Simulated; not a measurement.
A set of related cells and their density of states at the Fermi level.

Cell A: BeSi (zinc blende, F-43m), 2 atoms in the cell; this is a structure built by hand that this text hasn't matched to a measured one, k-point mesh 12×12×12 on the run's own vectors.
```
CELL_PARAMETERS angstrom
      0.00000     2.57068     2.57068
      2.57068     0.00000     2.57068
      2.57068     2.57068     0.00000
ATOMIC_POSITIONS crystal
  Be 0.00000 0.00000 0.00000
  Si 0.25000 0.25000 0.25000
```

Cell B: BeSi (CsCl type, Pm-3m), 2 atoms in the cell; this is a structure built by hand that this text hasn't matched to a measured one, k-point mesh 12×12×12 on the run's own vectors.
```
CELL_PARAMETERS angstrom
      2.83747     0.00000     0.00000
      0.00000     2.83747     0.00000
      0.00000     0.00000     2.83747
ATOMIC_POSITIONS crystal
  Be 0.00000 0.00000 0.00000
  Si 0.50000 0.50000 0.50000
```

Computed with an electronic-structure code (plane waves, PAW), the program's default PAW set, cutoff 420 eV, 500 eV for r2SCAN. The structures are at rest with PBE; other levels are single points on them. Neutral cells; Fermi-Dirac smearing of at most 0.05 eV in the solids, energies taken to zero width. The lattices are those relaxed with PBE, so at other levels the solids can be strained, which adds to the spread. A dispersion term ran beside these levels; it doesn't touch the electrons. Both spins, broadened by a Gaussian of 0.2 eV on the run's mesh.

Q: Predict the density of states at the Fermi level (states/eV per atom) of each cell with r2SCAN.

A: 
```tsv
system	r2SCAN
A	0.65
B	0.35
```

With r2SCAN the value of A exceeds that of B by 0.3 states/eV per atom.

Q: And at the other levels?

A: 
| cell | PBE |
|---|---|
| A | 0.68 |
| B | 0.36 |

With PBE the value of A exceeds that of B by 0.32 states/eV per atom.

The program is a first-principles code.
